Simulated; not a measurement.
A self-consistent single point of KCl (I4mm, 2 atoms in the cell) with the unnamed code.

Method: PBE (plane waves, PAW; the unnamed code).

```xyz
2
Lattice="0.0000 3.1356 3.1356 3.1356 0.0000 3.1356 3.1356 3.1356 0.0000" Properties=species:S:1:pos:R:3 pbc="T T T"
K      0.0000     0.0000     0.0500
Cl     3.1356     3.1356     3.1356
```

Reference input (self-consistent single point, DFT, PBE, plane waves, default PAW files): basis.ecutwfc = 420 eV; kpoints.mp_grid.grid = 7 7 7; hamiltonian.xc = pbe; hamiltonian.pseudopotentials = {kind: paw} (the program's default PAW files); scf.occupations.method = fermi_dirac; scf.occupations.width = 0.02 eV. This run's input differs from it in these lines:

Unnamed-code input:
```diff
@@ -13,3 +13,3 @@
   mp_grid:
-    grid: [7, 7, 7]
+    grid: [3, 3, 3]
 hamiltonian:
```

Log, with long lists cut:

```
SCF iter   1: F=—  HF=-2621.212041 eV  |F-HF|=—  |Δ(HF+E_count)|=         —  Δρ=3.34e-4  dr2=6.97e-5  ethr=1.77e-3  ⟨swp⟩=6.7  Hψ=479  notcnv=0
all-band conjugate gradients solve this SCF's bands
preconditioner: auto → none
SCF iter   2: F=—  HF=-2621.211804 eV  |F-HF|=—  |Δ(HF+E_count)|=   2.37e-4  Δρ=3.84e-4  dr2=1.29e-4  ethr=4.36e-7  ⟨swp⟩=2.5  Hψ=185  notcnv=0
SCF iter   3: F=—  HF=-2621.211773 eV  |F-HF|=—  |Δ(HF+E_count)|=   3.14e-5  Δρ=1.98e-4  dr2=3.22e-5  ethr=4.36e-7  ⟨swp⟩=2.0  Hψ=88  notcnv=0
SCF iter   4: F=—  HF=-2621.211766 eV  |F-HF|=—  |Δ(HF+E_count)|=   7.00e-6  Δρ=3.26e-5  dr2=7.39e-7  ethr=2.02e-7  ⟨swp⟩=2.0  Hψ=114  notcnv=0
SCF iter   5: F=—  HF=-2621.211766 eV  |F-HF|=—  |Δ(HF+E_count)|=   3.95e-7  Δρ=2.77e-5  dr2=6.10e-7  ethr=4.62e-9  ⟨swp⟩=2.5  Hψ=99  notcnv=0
SCF iter   6: F=-2621.211766 eV  HF=-2621.211766 eV  |F-HF|=7.97e-8  |Δ(HF+E_count)|=   1.77e-7  Δρ=1.12e-5  dr2=9.77e-8  ethr=6.25e-10  ⟨swp⟩=3.0  Hψ=269  notcnv=0
SCF 1 converged in 6 iterations: F = -2621.211766 eV  dr2 = 9.77e-8
Free energy (F): -2621.211766 eV
Internal energy: -2621.211766 eV  (E = F + TS)
E sigma→0 (E₀):  -2621.211766 eV
Fermi energy:    3.549582 eV
--- Forces (eV/Å), atoms counted from 1 ---
  atom   1  K     -0.00000000     0.00000000    -0.06962927
  atom   2  Cl     0.00000000     0.00000000     0.06964002
--- Stress (GPa, compression-positive) ---
        0.983708       0.000000       0.000000
        0.000000       0.983708       0.000000
        0.000000       0.000000       1.052171
  P = ⅓ Tr σ = 1.0065 GPa (10.065 kbar)
  The stress holds the Pulay correction. Without it, at fixed plane waves, as pw.x and ABINIT print it: P = 1.0053 GPa
```

The run converged in 6 iterations. Against the reference run the free energy goes up by 1.5 meV/atom, the pressure hardly changes (0.98 to 1.01 GPa), the largest force stays at 0.070 eV/Å and the gap on the mesh hardly changes (5.226 to 5.224 eV).

The starting cell has typed, rounded lattice constants, without a prior relaxation at this level. Its lattice was rescaled by up to half a per cent. One atom was moved a little off its site on purpose. The unnamed code's pressure includes its estimate of the finite-basis (Pulay) stress.
